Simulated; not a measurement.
**The (000-1) surface of wurtzite AlN, N-terminated, 2x2 with 3 NH2 on 4 top atoms (bottom of the slab: 3 H on 4 bottom sites)**

Method: r2SCAN, at the PBE geometry (plane waves to 500 eV, PAW).

Model: 52-atom slab, 14.2 Å thick at the start with caps and adatoms, 4x4x1 mesh, Fermi-Dirac 0.025 eV, dipole correction, single point; no symmetry held, on the structure that PBE left; no spin, no spin-orbit, no U. It is one candidate, not shown to be the stable structure of the face.

```yaml
gap_of_the_slab_on_its_k_mesh: 2.93 eV
highest_filled_level_below_the_top_vacuum_level: 3.78 eV
cost: around 4 core-minutes (rough)
```
